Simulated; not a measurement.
Results of r²SCAN-D4 (PAW) for SiO₂ (C2/c, No. 15, 18 atoms in the cell; start mp-12787).

Settings: plane-wave cutoff 500 eV, 10×10×6 k mesh (along the axes of the cell as run), gaussian smearing 0.02 eV, scalar-relativistic PAW data made under PBE.

Cell (relaxed at this level):

```
CELL_PARAMETERS angstrom
      6.85032    -2.40347     0.03315
      6.85032     2.40347     0.03315
     -5.43392     0.00000     6.69093
ATOMIC_POSITIONS crystal
  Si 0.42640 0.90646 0.65146
  Si 0.57360 0.09354 0.34854
  Si 0.09354 0.57360 0.84854
  Si 0.90646 0.42640 0.15146
  Si 0.96305 0.03695 0.25000
  Si 0.03695 0.96305 0.75000
  O  0.70561 0.17166 0.31983
  O  0.29439 0.82834 0.68017
  O  0.82834 0.29439 0.18017
  O  0.17166 0.70561 0.81983
  O  0.26691 0.94954 0.43049
  O  0.73309 0.05046 0.56951
  O  0.05046 0.73309 0.06951
  O  0.94954 0.26691 0.93049
  O  0.20996 0.36891 0.31871
  O  0.79004 0.63109 0.68129
  O  0.63109 0.79004 0.18129
  O  0.36891 0.20996 0.81871
```

Question: What does this level give for the band gap?

Answer: 
- band gap = 6.69 eV (on the SCF k mesh)

Note: the relaxation could not lower the start's symmetry, so the cell can be a saddle point above a distorted one.

Static lattice: no zero-point or thermal effects.

It cost around 40 core-minutes (rough) of CPU time.

A start named mp-… is a Materials Project structure, which need not be a measured phase.

The program is a code for electronic structure.
